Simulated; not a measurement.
The parent structure is As in the A7 type structure (space group R-3m, No. 166; a = 3.784 Å, c = 10.107 Å (hexagonal axes); layered).

(Cell as relaxed with PBE-D3(BJ).)

Levels (PAW, earlier PAW set): PBE-D3(BJ) (420 eV, no spin-orbit coupling); PBEsol-D3(BJ) (420 eV, spin-orbit coupling left out).

Each level relaxes its own structure.

| base | PBE-D3(BJ) | PBEsol-D3(BJ) |
|---|---|---|
| volume per atom | 20.89 Å³ | 19.75 Å³ |
| lattice parameter a | 3.784 Å | 3.746 Å |
| band gap | zero | zero |

Perturbation: a hydrostatic pressure of 0.7 GPa.

| quantity | PBE-D3(BJ) | PBEsol-D3(BJ) |
|---|---|---|
| c/a ratio | 2.654 | … |
| volume per atom | 20.62 Å³ | … |

Task: Predict the PBEsol-D3(BJ) column.

Result: 
- c/a ratio, PBEsol-D3(BJ): 2.593
- volume per atom, PBEsol-D3(BJ): 19.54 Å³

PBE-D3(BJ)'s c/a ratio lies 0.061 above PBEsol-D3(BJ)'s; PBE-D3(BJ)'s volume per atom lies 1.074 Å³ above PBEsol-D3(BJ)'s (5.5 %). Neither level is exact; PBEsol-D3(BJ) is the comparison here, not a measurement.

The k-meshes are Γ-centred, 11×11×11 for PBE-D3(BJ) and 15×15×15 for PBEsol-D3(BJ), so part of the difference may come from the mesh. Load acts through the strain it causes; cell and atoms are relaxed under it. Whether these cells are dynamically stable was not tested.
